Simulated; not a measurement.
## Bi2Te3 under a change: uniaxial strain ε_yy = −3.61 %

Take Bi2Te3 in the Bi2Te3 type structure (space group R-3m, No. 166; a = 4.396 Å, c = 31.389 Å (hexagonal axes)) as the base. Axes: x lies along a and z along c of the hexagonal cell.

The change: uniaxial strain ε_yy = −3.61 %, all other strain components held at zero, atoms relaxed at fixed cell.

Level of theory: r2SCAN+rVV10, PAW, 500 eV (no spin-orbit coupling), earlier PAW set. Γ-centred 9×9×9 mesh, Fermi–Dirac width 0.05 eV.

The volume per atom drops by 1.26 Å³ to 33.75 Å³ and the shortest interatomic distance decreases by 0.0732 bohr to 5.712 bohr. The pressure (mean of the normal stresses, compression positive) goes from zero to 14.8 kbar and the band gap shrinks by 0.09 eV to 0.59 eV. The valence-band top stays at Γ, but the conduction-band minimum moves from Γ to L, so the gap becomes indirect by a hair (0.590 eV, against 0.592 eV for the direct gap at Γ). The electron mass at the band minimum goes from 0.43 mₑ along c, 0.089 mₑ across (at Γ) to 0.075 mₑ along x, 1.4 mₑ along y, 0.15 mₑ along z (at L). The hole mass goes from 0.44 mₑ along c, 0.12 mₑ across (at Γ) to 0.13 mₑ along x, 0.074 mₑ along y, 0.35 mₑ along z (at Γ) and the valence-band top at Γ (three highest levels, from the VBM) goes from 0.00, -0.85, -0.85 eV to 0.00, -0.87, -1.04 eV. The largest internal atomic displacement amounts to 0.067 Å and the stress (xx, yy, zz, yz, xz, xy; compression positive) comes out as (0.78, 2.81, 0.85, 0.54, 0.00, 0.00) GPa.

Final structure:

```xyz
5
Lattice="2.1978 1.2231 10.4630 -2.1978 1.2231 10.4630 0.0000 -2.4462 10.4630" Properties=species:S:1:pos:R:3 pbc="T T T"
Bi     0.0000     0.0252    12.5192
Bi     0.0000    -0.0252    18.8697
Te     0.0000     0.0000     0.0000
Te     0.0000    -0.0493     6.6645
Te     0.0000     0.0493    24.7244
```

Cost of the whole job for the changed cell (relaxation, final SCF and bands): roughly 30 core-minutes.

Spin-orbit coupling, left out here, inverts the bands of Bi2Te3 at Γ, so the gaps, band-edge positions and masses above describe the scalar-relativistic model and not the real material. Effective masses come from finite differences of ±0.01 Å⁻¹; those of the strained cell are principal values, and y and z name the nearest axes, from which the principal ones are tilted within the yz plane. No phonon test of stability was made. k-point labels are those of the unstrained rhombohedral cell; the L point meant here is (0, 0, 1/2), which the strain makes inequivalent to the other two.
